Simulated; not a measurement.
**KNiF3: magnetic orders**

Start from KNiF3 in the cubic perovskite structure (space group Pm-3m, No. 221; a = 4.0013 Å; ferromagnetic).

Each order is relaxed in cell and atoms; arrows give the starting signs on the magnetic atoms.

The values are results of Kohn–Sham DFT with the PBEsol functional, run with PAW and 420 eV plane waves, no spin-orbit coupling, not measurements.

Notes on the quantities. energy relative to the base: σ→0; to 0.01 eV only: unlike meshes or grids.

```csv
change,band gap,energy relative to the base,shortest interatomic distance
base,0.44 eV,0 meV/atom,2.001 Å
"↑↓ start, q = (0, 0, 1/2), 10 atoms",0.42 eV,-18 meV/atom,1.989 Å
non-magnetic,zero,+0.05 eV/atom,1.976 Å
"↑↓ start, q = (0, 1/2, 1/2), 10 atoms",0.79 eV,-34 meV/atom,1.990 Å
"↑↓ start, q = (1/2, 1/2, 1/2), 10 atoms",1.31 eV,-49 meV/atom,1.989 Å
```

The magnetic state is the one reached from the starting moments; the real material's order can differ, and small cells can't hold many antiferromagnetic ones. Stability against distortions was not tested. No Hubbard U is applied, and correlation can decide whether such a compound is a metal. The gap of the ferromagnetic base joins edges of opposite spin (a spin-flip gap); in the antiferromagnetic orders both spins have the same bands. Spin-polarised in the final run: ↑↓ start, q = (0, 0, 1/2), 10 atoms, base, ↑↓ start, q = (0, 1/2, 1/2), 10 atoms and ↑↓ start, q = (1/2, 1/2, 1/2), 10 atoms; the other runs are not. Many cubic perovskites are stable only at high temperature; tilts and polar distortions were not tested.
